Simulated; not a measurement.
Input:

```
CdS
1.0
    4.23269     0.00000     0.00000
    0.00000     4.23269     0.00000
    2.11634    -2.11634     2.92111
Cd S
1 1
Direct
  0.00000   0.00000   0.00000
  0.75000   0.75000   0.50000
```

No spin polarisation.

Method: PBE (PAW; 420 eV plane waves; without spin-orbit coupling). Settings: 10×10×10 k-points, 0.05 eV Fermi–Dirac smearing.

### Question
What gap character does the calculation give?

### Answer
Direct at Γ.

### Question
What electron mass does the calculation give?

### Answer
0.12 mₑ (at Γ).

### Question
What is the computed mean in-plane stress (compression positive)?

### Answer
-0.5 GPa.

The cells carry an imposed strain or load. Masses are band curvatures over ±0.01 Å⁻¹ around the edge. No phonon test of stability was made. The cell was made from CdS in the zinc blende structure (space group F-43m, No. 216) by this change: biaxial strain +1.00 %, plane normal [001], relaxed out of plane.
